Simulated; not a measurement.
Substrate model: beta-cristobalite SiO2(111) with single silanols, 2x2 cell, lowest Si atoms H-capped and held; cell 10.3 x 10.3 Å at 60°; in-plane lattice constant set by hand; about 7 Å thick over its heavy atoms, 24 atoms held. The numbers are results of PBE-D3(BJ) (plane waves to 420 eV, PAW), not measurements. k mesh 1 x 1 x 1. Some slab states, those with an expected open shell, are spin-polarised and the others are not. Slab thickness, cell and mesh are as stated and are not converged limits. No zero-point or entropy terms are included. Relaxed states are local minima reached from one prepared geometry each.

One F a cell is brought to beta-cristobalite SiO2(111) with single silanols. Relaxed result near the molecule:

```csv
atom,x (Å),y (Å),z (Å)
O(50),7.586,4.063,9.236
H(51),6.769,3.697,9.628
O(52),2.764,3.934,9.085
H(53),4.114,3.318,9.526
O(54),4.878,-0.194,9.260
H(55),4.858,0.631,9.777
F(a0),4.935,2.828,9.764
```

Problem. What is the energy change on arrival against the free F and the slab before, and how much of it is dispersion?

Solution. -1.54 eV (negative: bound); the D3 term gives -0.08 eV of it, the free F being spin-polarised. The F has taken H(53) from the silanol oxygen O(52): H(53)-F(a0) is 0.99 Å. The product is an HF molecule hydrogen-bonded to the siloxy radical left behind, so the energy is that of H abstraction together with the binding of HF, not that of an F atom bound to an intact surface.

The cristobalite slab is an idealised model of a hydroxylated silica surface, not a relaxed bulk phase.
